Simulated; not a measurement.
## AlP, point defects

Take a 16-atom supercell of AlP in the zinc blende structure (space group F-43m, No. 216) at its relaxed geometry as the base.

```
CELL_PARAMETERS angstrom
      0.00000     5.47862     5.47862
      5.47862     0.00000     5.47862
      5.47862     5.47862     0.00000
ATOMIC_POSITIONS crystal
  P  0.12500 0.12500 0.12500
  P  0.12500 0.12500 0.62500
  P  0.12500 0.62500 0.12500
  P  0.12500 0.62500 0.62500
  P  0.62500 0.12500 0.12500
  P  0.62500 0.12500 0.62500
  P  0.62500 0.62500 0.12500
  P  0.62500 0.62500 0.62500
  Al 0.00000 0.00000 0.00000
  Al 0.00000 0.00000 0.50000
  Al 0.00000 0.50000 0.00000
  Al 0.00000 0.50000 0.50000
  Al 0.50000 0.00000 0.00000
  Al 0.50000 0.00000 0.50000
  Al 0.50000 0.50000 0.00000
  Al 0.50000 0.50000 0.50000
```

One neutral defect a cell, atoms relaxed at fixed cell.

The values are results of Kohn–Sham DFT with the r2SCAN functional, run with PAW and 500 eV plane waves, spin-orbit coupling left out, not measurements.

```json
[
 {"variant": "perfect supercell", "pressure": "0.0 GPa", "largest displacement of a host atom from its site in the perfect cell": "–"},
 {"variant": "Al on a P site (antisite)", "pressure": "3.0 GPa", "largest displacement of a host atom from its site in the perfect cell": "0.12 Å"},
 {"variant": "P on a Al site (antisite)", "pressure": "-0.4 GPa", "largest displacement of a host atom from its site in the perfect cell": "0.02 Å"},
 {"variant": "Sb on a P site", "pressure": "4.4 GPa", "largest displacement of a host atom from its site in the perfect cell": "0.14 Å"},
 {"variant": "Al vacancy", "pressure": "-0.6 GPa", "largest displacement of a host atom from its site in the perfect cell": "0.06 Å"}
]
```

Other magnetic orders, which the real material may have, were not ruled out. The cell is small, so the values are those of an ordered compound at a high defect concentration; dilute-limit values will differ. The mesh was chosen for an insulator and is coarse for the gapless case. Seeded moments were not kept for P on a Al site (antisite) and Sb on a P site.
